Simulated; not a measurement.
Input and output of a self-consistent single point for Ca3Pd (Pm-3m, 4 atoms in the cell) (unnamed code).

Level of theory: PBEsol, default PAW files made with PBE (plane waves; the unnamed code).

```
CELL_PARAMETERS angstrom
      4.84328     0.00000     0.00000
      0.00000     4.84328     0.00000
      0.00000     0.00000     4.84328
ATOMIC_POSITIONS crystal
  Ca 0.00000 0.50000 0.50000
  Ca 0.50000 0.50000 0.00000
  Ca 0.50000 0.00000 0.50000
  Pd 0.00000 0.00000 0.00000
```

Reference input (self-consistent single point, DFT, PBEsol, plane waves, default PAW files made with PBE): kpoints.mp_grid.grid = 6 6 6; hamiltonian.xc = pbesol; hamiltonian.pseudopotentials = {kind: paw} (the program's default PAW files); scf.occupations.method = cold; scf.occupations.width = 0.1 eV. This run's input differs from it in these lines:

```diff
@@ -18,2 +18,3 @@
   occupations: { method: cold, width: 0.1 eV }
+  convergence: { dr2_threshold: 1.0e-01 eV }
 output:
```

Log, with long lists cut:

```
SCF iter   1: F=—  HF=-12288.432726 eV  |F-HF|=—  |Δ(HF+E_count)|=         —  Δρ=6.79e-3  dr2=7.77e-2  ethr=2.08e-3  ⟨swp⟩=7.2  Hψ=2626  notcnv=0
all-band conjugate gradients solve this SCF's bands
preconditioner: auto → Kerker (q_TF=auto, 2.363 Å⁻¹)
SCF iter   2: F=-12288.410870 eV  HF=-12288.421000 eV  |F-HF|=1.01e-2  |Δ(HF+E_count)|=   1.17e-2  S|Δr|=    0.00e0  Δρ=3.21e-3  dr2=1.26e-2  ethr=1.62e-4  ⟨swp⟩=8.5  Hψ=3578  notcnv=0
WARN: F and its Harris–Foulkes estimate disagree by 1.01e-2 eV at the final density (on a DFT+U run the figure also counts the on-site term, by absolute value) …
solved again in the potential of the output density, not every published eigenvalue holds within its bar: 560 eigenvalues moved, the lowest at band 0 …
SCF 1 converged in 2 iterations: F = -12288.410870 eV  dr2 = 1.26e-2
Stability not checked (fill_not_monotonic)
Free energy (F): -12288.410870 eV
Internal energy: -12288.411436 eV  (E = F + TS)
E sigma→0 (E₀):  -12288.411059 eV
Entropy (-TS):   0.000567 eV (0.142 meV/atom)
Fermi energy:    8.276138 eV
--- Forces (eV/Å), atoms counted from 1 ---
  atom   1  Ca     0.00000000    -0.00000000     0.00000000
   [... zero for the other atoms too ...]
--- Stress (GPa, compression-positive) ---
       -0.972362       0.000000       0.000000
        0.000000      -0.972362       0.000000
        0.000000       0.000000      -0.972362
  P = ⅓ Tr σ = -0.9724 GPa (-9.724 kbar)
  The stress holds the Pulay correction. Without it, at fixed plane waves, as pw.x and ABINIT print it: P = -0.9777 GPa
```

The run met its loose threshold of 0.1 eV in 2 iterations. Against the reference run the free energy goes up by 1.9 meV/atom and the pressure hardly changes (-0.92 to -0.97 GPa). That is owed to a correction: the printed stress includes an estimate of the error left by incomplete SCF convergence, which is -0.96 GPa here and only -0.003 GPa in the reference run.

The starting cell was generated: these elements placed on a structure prototype, without a prior relaxation; it need not be a known phase or ordering of this composition. Its lattice was rescaled by a random factor within 2.5 % of one. Spin polarisation is off. The unnamed code's pressure includes its estimate of the finite-basis (Pulay) stress.

Keys are those of the unnamed code.
